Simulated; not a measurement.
Take InP in the zinc blende structure (space group F-43m, No. 216; a = 5.907 Å) as the base. Axes: x, y, z lie along the cube axes.

Calculations: r2SCAN (plane waves to 500 eV, PAW, spin-orbit coupling left out).

One change was made to it. Results:

```tsv
quantity	base	after
valence-band top at Γ (three highest levels, from the VBM)	0.00, 0.00, 0.00 eV	0.00, 0.00, -0.20 eV
valley order (the lowest conduction-band minima on the path, energy above the VBM, named in the base's zone)	Γ 1.03 eV; L along ⟨111⟩ 1.80 eV; X along ⟨100⟩ 2.04 eV	Γ 0.72 eV; L along [1-1-1] 1.60 eV; X along [001] 1.97 eV; X along [010] 2.19 eV
energy relative to the base (free energy F)	0 meV/atom	+13 meV/atom
```

### Question
Which of these changes matches the shifts?
(A) uniaxial strain ε_yy = +4.13 %
(B) tensor shear ε_yz = −0.50 %
(C) biaxial strain −1.22 %, plane normal [001]
(D) tensor shear ε_xy = −1.59 %
(E) uniaxial strain ε_xx = +1.56 %

### Answer
A, uniaxial strain ε_yy = +4.13 %. For comparison, the valley order in the other runs: biaxial strain −1.22 %, plane normal [001] gives Γ 1.05 eV; L along [111] 1.77 eV; X along [010] 1.94 eV; X along [001] 2.08 eV; tensor shear ε_yz = −0.50 % gives Γ 0.99 eV; L along [111] 1.72 eV; L along [1-11] 1.81 eV; X along [100] 2.00 eV; tensor shear ε_xy = −1.59 % gives Γ 0.90 eV; L along [111] 1.55 eV; X along [001] 1.83 eV; L along [1-11] 1.83 eV; uniaxial strain ε_xx = +1.56 % gives Γ 0.91 eV; L along [1-11] 1.73 eV; X along [001] 2.01 eV; X along [100] 2.10 eV.

Band values are those at the edges of the band gap. Stability against distortions to lower symmetry was not tested. Competing phases were not computed, and the real material may leave this structure well within this range.

The program is a code for electronic structure.
